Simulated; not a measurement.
```xyz
32
Lattice="3.1302 0.0000 0.0000 0.0000 5.0182 0.0000 0.0000 0.0000 22.4445" Properties=species:S:1:pos:R:3 pbc="T T T"
Al     0.0000    -0.0180     0.0434
N      0.0000     1.8494     0.0739
Al     1.5651     2.4406     0.9366
N      1.5651     4.3598     0.8949
Al     1.5651    -0.0578     2.7224
N      1.5651     1.8537     2.7494
Al     0.0000     2.4463     3.6416
N      0.0000     4.3621     3.6211
Al     0.0000    -0.0607     5.4327
N      0.0000     1.8534     5.4496
Al     1.5651     2.4484     6.3498
N      1.5651     4.3625     6.3329
Al     1.5651    -0.0628     8.1408
N      1.5651     1.8530     8.1614
Al     0.0000     2.4513     9.0601
N      0.0000     4.3628     9.0331
Al     0.0000    -0.0685    10.8459
N      0.0000     1.8507    10.8876
Al     1.5651     2.4911    11.7390
N      1.5651     4.3584    11.7086
Mg     1.5651    -0.0064    13.6195
O      1.5651     2.0102    13.5415
Mg     0.0000     2.5431    14.6383
O      0.0000     4.5243    14.7182
Mg     0.0000     0.0308    16.6092
O      0.0000     2.0184    16.5436
Mg     1.5651     2.5399    17.6178
O      1.5651     4.5275    17.6834
Mg     1.5651     0.0340    19.5886
O      1.5651     2.0152    19.5088
Mg     0.0000     2.5027    20.6075
O      0.0000     4.5192    20.6855
```

Methods: PBE (plane waves to 420 eV, PAW); HSE06 (plane waves to 420 eV, PAW). Geometries and values that name no level are of the first. Spin–orbit coupling is left out; PBE gaps are too small against experiment. Its k-point mesh 8×5×1, Fermi–Dirac width 0.01 eV. HSE06 ran on meshes of its own (6×4×4); its edges and gaps are taken over the mesh and over extra points off it, mostly where PBE has its edges.

**Question.** This cell holds two materials in layers. Name them, and give its gap and band alignment.

**Answer.** A (10-10) superlattice of 5 layers of AlN and 3 of MgO (both in the wurtzite type), in-plane lattice that of AlN; the cell holds Al10N10Mg6O6 (MgO held in this type, which need not be the stable form). Offsets are the edge of MgO less that of AlN.
PBE gap of the superlattice over the mesh and listed points off it: 2.40 eV
valence offset, MgO less AlN (PBE): -1.79 eV
valence offset, MgO less AlN (HSE06 edges on the PBE line-up): -2.10 eV
conduction offset, MgO less AlN (HSE06 edges on the PBE line-up): -2.32 eV
alignment (HSE06 edges on the PBE line-up): type II (staggered)
